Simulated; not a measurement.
Start of a relaxation of a free zigzag chain of Zr atoms:

```
CELL_PARAMETERS angstrom
     12.50000     0.00000     0.00000
      0.00000    11.00000     0.00000
      0.00000     0.00000     4.42000
ATOMIC_POSITIONS crystal
  Zr 0.44280 0.50000 0.00000
  Zr 0.55720 0.50000 0.50000
```
Starting moments (μB, in the order of the record's atoms Zr Zr): 1.0 1.0.

All values below come from PBE (plane waves to 420 eV, PAW). Mesh 1×1×68. Collinear spin, started with parallel moments. Isolated but for its images some 11 Å away. A hypothetical model. Fermi–Dirac width 0.02 eV. The zigzag's width and the period relax; the symmetry of the start keeps all nearest-neighbour bonds equal, so pairing of the atoms along the chain isn't tested.

### Question
What does it relax into, and how much energy is released?

### Answer
The free energy falls by 0.394 eV a period. The starting moments are lost: the relaxed chain is non-magnetic in this run.

```
CELL_PARAMETERS angstrom
     12.50000     0.00000     0.00000
      0.00000    11.00000     0.00000
      0.00000     0.00000     3.87587
ATOMIC_POSITIONS crystal
  Zr 0.44823 0.50000 0.00000
  Zr 0.55177 0.50000 0.50000
```
